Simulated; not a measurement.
Starting geometry of a relaxation of a model of amorphous Si₂₄O₄₇, as a relaxation without the moments of this run left it. It is a model cell: composition and starting density were chosen by hand, and all elements were melted together. Formal charges leave 2 electrons over.

```xyz
71
Lattice="10.2451 0.0000 0.0000 0.0000 10.2451 0.0000 0.0000 0.0000 10.2451" Properties=species:S:1:pos:R:3 pbc="T T T"
Si     3.7409     8.5007    10.1472
Si     2.4575     9.8069     4.7599
Si     2.3442     4.5890     8.3445
Si     3.9470     6.0483     6.2945
Si     7.2857     9.3544     2.9772
Si     0.3338     1.8655     1.2811
Si     3.3104     5.5335     0.8217
Si     9.9119     3.3486     8.7821
Si     0.6729     9.2329     0.1817
Si     9.0860     1.6203     6.3567
Si     7.9171     5.8212     9.1648
Si     8.3454     6.3774     6.1067
Si     4.7294     3.2865     7.0971
Si     4.4187     8.9809     7.0527
Si     6.0668     4.7055     1.1212
Si     2.6601     2.1445     3.2545
Si     7.0984     6.5578     3.3681
Si     8.8307     7.6973     1.2537
Si     9.8000     4.1185     4.7308
Si     9.6703     9.1709     5.1400
Si     6.0282     1.3616     6.6168
Si     2.4846     5.0167     3.7571
Si     7.9746     2.8272     2.6177
Si     4.4792    10.1771     2.5017
O      0.8865     0.3672     1.0602
O      6.0754     0.2192     2.9085
O      9.8939     2.5949     5.3157
O      9.0786     1.8312     1.9523
O      8.5744     9.6146     3.9771
O      2.7626     5.8806     7.4263
O      3.5859     9.3503     3.6317
O      9.6867     0.1114     6.2695
O      8.8586     4.5064     9.1811
O      9.2275     2.1835     7.8747
O      4.4359     9.4258     1.0563
O      9.3079     5.0727     5.9550
O      3.2239     3.5629     3.8188
O      6.1234     5.6096     2.4893
O      8.5443     7.0416    10.0375
O      3.2657     5.9910     4.8115
O      8.5193     6.6953     2.5269
O      2.1562     8.7499     9.9791
O      5.9251     2.4410     7.9084
O      6.4407     8.0433     3.4609
O      6.5475     5.3989     9.9600
O      3.8149     1.4153     2.3672
O      2.5531     5.6725     2.2609
O      3.0770     9.5373     6.2675
O      4.4869     4.3920     0.9196
O      0.1605     8.0910     1.2893
O      4.7908     2.1739     5.8408
O      7.8905     9.0370     1.4786
O      2.2805     5.0186     9.9130
O      1.3823     2.5629     2.3123
O      5.6719    10.0221     6.7756
O      0.8821     4.0301     7.9394
O      0.9927     9.0399     4.6262
O      7.2314     6.1261     4.9306
O      9.1685     7.7656     5.8191
O      2.1955     1.1575     4.4782
O      3.9839     6.9449     0.3464
O      0.9302     4.7828     4.1955
O      0.2622     2.6905    10.1385
O      4.3525     8.8598     8.6768
O      3.3993     3.3673     8.0318
O      7.4988     1.5259     5.9435
O      8.7075     4.0313     3.4808
O      6.9983     3.3896     1.4268
O      7.7132     6.3504     7.6215
O      4.7133     7.4749     6.4721
O      5.0026     4.8016     6.5338
```

Level of theory: PBE, scalar-relativistic without spin-orbit coupling (plane waves to 420 eV, PAW). Sampling: the zone centre alone; Fermi-Dirac width 0.01 eV; collinear spin, started from moments on atoms (at the end a net moment of 0.0 μB, with unpaired spins of both signs, a broken-symmetry state; no other order was tried). The cell is held.

Bonds are counted up to Si-Si 2.60 Å, Si-O 1.90 Å, O-O 1.58 Å. Two cations that share two anions don't count as bonded, nor two that share one unless they lie closer than Si-Si 2.38 Å.

### Question
What does the relaxation do?

### Answer
The energy falls by 1 meV/atom in 5 steps, and the largest force component goes from 0.75 to 0.013 eV/Å. The calculation finished and met its thresholds. Stress components of up to 2.1 GPa stay. Mean coordination at one set of cut-offs (metal atoms count anions alone where O, N, F or Cl are present): Si 3.92 to 3.92, O 2.00 to 2.00.

### Question
Which 6 atoms move most, and how (Å, apart from the cell's own change and a common shift)?

### Answer

| atom | dx | dy | dz |
|---|---|---|---|
| Si9 | 0.02 | 0.00 | 0.05 |
| Si23 | -0.02 | -0.01 | 0.04 |
| O67 | 0.02 | 0.01 | -0.02 |
| O68 | 0.02 | 0.02 | 0.00 |
| Si6 | -0.01 | 0.02 | 0.01 |
| O26 | -0.02 | -0.02 | 0.00 |
